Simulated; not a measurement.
# La on the 1x1 (100) surface of rock-salt TiC (cut with top plane C + Ti), one in a 3x3 cell, started at the site 'hollow C-C-Ti-Ti'

Host crystal: rock-salt TiC, a metal or without a clear band gap (PBE).

These are PBE (plane waves to 420 eV, PAW) values and carry that method's errors.

Set-up: 73 atoms, 6.6 Å thick at the start under the adsorbate (thin: gaps and levels are the slab's own); mesh 4x4x1; 0.1 eV smearing; dipole correction on; 36 atoms held, the rest relaxed; symmetry of the start imposed; no spin, no spin-orbit, no U, no dispersion correction. At the end it is bonded to 2 C + 2 Ti. In PBE it is, or lies within 0.03 eV of, the lowest of the starts that converged.

* **adsorption energy against an atom of fcc La**: 0.054 eV
* **work function of the top face**: 2.32 eV
* **change of the work function**: -2.13 eV
* **change of the step from the bottom to the top vacuum level, against the clean slab**: -2.12 eV
* **energy released by relaxation**: 2.73 eV
* **height of the binding atom over the mean of the host atoms within 0.3 Å of the top one**: 2.093 Å
* **nearest host atoms of the binding atom**: C at 2.44 Å, C at 2.44 Å, Ti at 2.87 Å
* **largest move of a host atom**: 0.22 Å
* **cost**: roughly 3 core-hours

A negative adsorption energy means that the adsorbate is more stable on the surface than in its reference.
